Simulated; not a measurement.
Structure of amorphous In₉Ga₉Zn₉O₃₈Ti (periodic cell):

```
Ga9In9TiZn9O38
1.0
    9.09930    -0.19816     0.14707
   -0.19816     9.74119    -0.01554
    0.14707    -0.01554     9.55804
In Ga Zn O Ti
9 9 9 38 1
Direct
  0.15961   0.73809   0.81040
  0.11427   0.91329   0.09115
  0.17842   0.87348   0.44291
  0.76316   0.74545   0.97732
  0.54265   0.67283   0.60550
  0.90570   0.17834   0.57857
  0.85686   0.85968   0.67144
  0.71388   0.38730   0.41612
  0.39105   0.46318   0.33105
  0.12754   0.35967   0.76817
  0.29642   0.15225   0.53837
  0.85813   0.69455   0.27101
  0.02827   0.52182   0.02495
  0.96023   0.23037   0.02612
  0.30776   0.14983   0.89458
  0.76220   0.46492   0.78587
  0.46116   0.90426   0.81419
  0.69432   0.07305   0.88993
  0.04086   0.55190   0.50081
  0.07797   0.24300   0.30211
  0.43741   0.15916   0.23888
  0.25064   0.68774   0.20998
  0.52664   0.29053   0.68674
  0.51975   0.83173   0.21611
  0.80827   0.02942   0.27441
  0.58520   0.32772   0.04711
  0.40517   0.55564   0.94015
  0.04886   0.36954   0.13761
  0.60880   0.89929   0.95628
  0.38506   0.22558   0.05566
  0.10093   0.07817   0.50249
  0.34969   0.96031   0.56509
  0.57053   0.43107   0.87240
  0.51847   0.78944   0.42241
  0.05896   0.74880   0.60858
  0.95693   0.83299   0.88106
  0.74245   0.82537   0.19125
  0.20063   0.51286   0.86653
  0.22059   0.59207   0.38737
  0.51716   0.47850   0.52031
  0.73978   0.65322   0.75312
  0.58055   0.02837   0.28630
  0.99503   0.08176   0.15544
  0.02370   0.81020   0.29086
  0.30710   0.25816   0.70991
  0.92870   0.41999   0.87756
  0.60970   0.87944   0.66740
  0.84802   0.06416   0.75984
  0.26742   0.95003   0.89821
  0.86668   0.23508   0.36864
  0.10431   0.20220   0.88674
  0.43655   0.60801   0.13833
  0.75485   0.19946   0.02170
  0.28327   0.25741   0.36079
  0.51840   0.16574   0.51481
  0.74016   0.33663   0.64097
  0.30038   0.89563   0.22931
  0.04886   0.37269   0.59437
  0.78751   0.97609   0.48488
  0.57143   0.35441   0.24944
  0.84693   0.58827   0.10054
  0.84212   0.57627   0.42131
  0.39445   0.71422   0.78597
  0.51008   0.10680   0.81530
  0.13688   0.69669   0.03959
  0.56764   0.97826   0.48417
```

Methods: PBE, scalar-relativistic without spin-orbit coupling; r2SCAN, scalar-relativistic without spin-orbit coupling; HSE06, scalar-relativistic without spin-orbit coupling. The geometry was relaxed with PBE on the zone centre alone. Neutral PBE cell, which sets pressure and energy: sampling: a 2×2×2 Γ-centred mesh; Fermi-Dirac width 0.02 eV; no spin polarisation. Exact exchange is cut at the faces of this 9 Å cell, which leaves hybrid gaps a finite-size error.

The cell was made by melting and quenching with the CHGNet potential and then relaxed with DFT. O atoms were pushed apart under 1.9 Å during the dynamics, to hinder bonds among them. The hot cell started wider than the set density and was brought back towards it in steps. It is the lowest in DFT energy of 2 quenches. It is a model cell: composition and starting density were chosen by hand, and all elements were melted together. No dispersion term was used. Its density started from a set value of 5.79 and ended at 5.70 g/cm³. Cooling (nominally 210 K/ps over its main leg) ran many orders faster than in experiment, which tends to leave more defects and strain. One small periodic cell is one sample of the glass; other quenches scatter about these values. Volume and shape were free in the relaxation.

Problem. Give the pressure and the spacing of the highest filled and lowest empty levels.

Solution. 
```json
{
  "Pressure on a 2×2×2 Γ-centred mesh": "1.2 kbar",
  "Largest force and stress component on that mesh (the relaxation ran on the zone centre alone)": "0.09 eV/Å and 0.2 GPa",
  "Level gap on a 2×2×2 Γ-centred mesh (PBE)": "0.75 eV",
  "Level gap at the zone centre (PBE)": "0.81 eV",
  "Level gap at the zone centre (r2SCAN)": "1.25 eV",
  "Level gap at the zone centre (HSE06)": "2.34 eV",
  "Distance between the nearest levels spread over more than a fifth of the atoms or a third of the atoms of their main element (six at least) (PBE, zone centre)": "1.05 eV"
}
```

Problem. At PBE and the zone centre, how localised are the states just below and above the Fermi level (participation number: the atoms over which a state spreads)?

Solution. The highest filled state is spread over 10.2 atoms' worth, largest on O55, with weights by element (charge in smoothed Voronoi cells) O 0.84, Zn 0.13, Ga 0.01. The lowest empty state is spread over 57.9 atoms' worth, largest on In2, with weights by element (charge in smoothed Voronoi cells) O 0.52, In 0.23, Zn 0.13.

At PBE the levels at the filled edge of the gap are localised (band-tail or defect states).

Neighbours within In-In 3.12 Å, In-Ga 2.90 Å, In-Zn 2.90 Å, In-O 2.68 Å, In-Ti 3.12 Å, Ga-Ga 2.68 Å, Ga-Zn 2.68 Å, Ga-O 2.48 Å, Ga-Ti 2.90 Å, Zn-Zn 2.68 Å, Zn-O 2.60 Å, Zn-Ti 2.90 Å, O-O 1.58 Å, O-Ti 2.49 Å, Ti-Ti 3.12 Å count as bonded. Two cations that share two anions don't count as bonded, nor two that share one unless they lie closer than In-In 3.04 Å, In-Ga 2.82 Å, In-Zn 2.82 Å, In-Ti 3.04 Å, Ga-Ga 2.61 Å, Ga-Zn 2.61 Å, Ga-Ti 2.82 Å, Zn-Zn 2.61 Å, Zn-Ti 2.82 Å, Ti-Ti 3.04 Å.

Added carriers, by PBE, scalar-relativistic without spin-orbit coupling on the zone centre alone. Charged cells keep the cell fixed and stand in a uniform background, with no image correction, at a width of 0.01 eV; where the count is odd the moment is locked at 1 μB, unless the neutral cell bore moments. Each starts from the undistorted neutral geometry alone. PBE's self-interaction favours spread-out carriers, so it can miss traps that a hybrid finds.

Problem. What happens at PBE when the cell takes an extra electron and the atoms relax?

Solution. Relaxation lowers the charged cell by 0.01 eV. The largest moves are In4 0.02 Å, O61 0.02 Å, O38 0.02 Å, O29 0.01 Å. The level that holds the added charge spreads over 57.8 atoms' worth, most on In2 (weight 0.03): a carrier spread over the cell. No bond crosses its cut-off with a change of over 0.15 Å (metal-metal contacts aside). Made neutral again at that geometry, the cell lies +0.01 eV from the neutral start.

Problem. What happens at PBE when the cell takes a hole and the atoms relax?

Solution. Relaxation lowers the charged cell by 0.14 eV. The largest moves are Ti66 0.12 Å, O30 0.09 Å, O42 0.08 Å, In5 0.07 Å. The level that was emptied spreads over 7.9 atoms' worth, most on O55 (weight 0.25): a partly localised carrier. No bond crosses its cut-off with a change of over 0.15 Å (metal-metal contacts aside). Made neutral again at that geometry, the cell lies +0.27 eV from the neutral start (a closed shell was imposed there, with levels 0.22 eV apart, so this is an upper bound).
